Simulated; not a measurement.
**What uniaxial strain ε_zz = −3.00 % does to KI**

Start from KI in the rock salt structure (space group Fm-3m, No. 225; a = 7.1824 Å). Axes: x, y, z lie along the cube axes.

Modification: uniaxial strain ε_zz = −3.00 %, all other strain components held at zero; the atoms relax in the strained cell.

Calculations: plane-wave PAW DFT at the PBE level (unnamed code 420 eV), no spin-orbit coupling. Γ-centred 8×8×8 mesh, Fermi–Dirac width 0.05 eV.

- Volume per atom: 44.93 Å³ (base 46.32 Å³)
- Space group: I4/mmm (No. 139) (base Fm-3m (No. 225))
- Energy relative to the base (free energy F): +3.6 meV/atom
- Pressure (mean of the normal stresses, compression positive): 3.8 kbar (base 0.0 kbar)
- Band gap: 3.92 eV (base 3.86 eV)
- Gap character: direct at Γ (base direct at Γ)
- Electron mass: 0.35 mₑ along z, 0.33 mₑ across (at Γ) (base 0.34 mₑ (at Γ))
- Valley order (the lowest conduction-band minima on the path, energy above the VBM, named in the base's zone): Γ 3.92 eV; X along [001] 4.95 eV; X along [100] 4.98 eV (base Γ 3.86 eV; X along ⟨100⟩ 5.02 eV)
- Stress (xx, yy, zz, yz, xz, xy; compression positive): (0.12, 0.12, 0.90, 0.00, 0.00, 0.00) GPa

Final structure:

```
CELL_PARAMETERS angstrom
      0.00000     3.59121     3.48348
      3.59121     0.00000     3.48348
      3.59121     3.59121     0.00000
ATOMIC_POSITIONS crystal
  K  0.00000 0.00000 0.00000
  I  0.50000 0.50000 0.50000
```

With I present, leaving out spin-orbit coupling can change the band edges. Masses are band curvatures over ±0.01 Å⁻¹ around the edge. No phonon test of stability was made. Labels are those of the standard path for the cell's own space group.
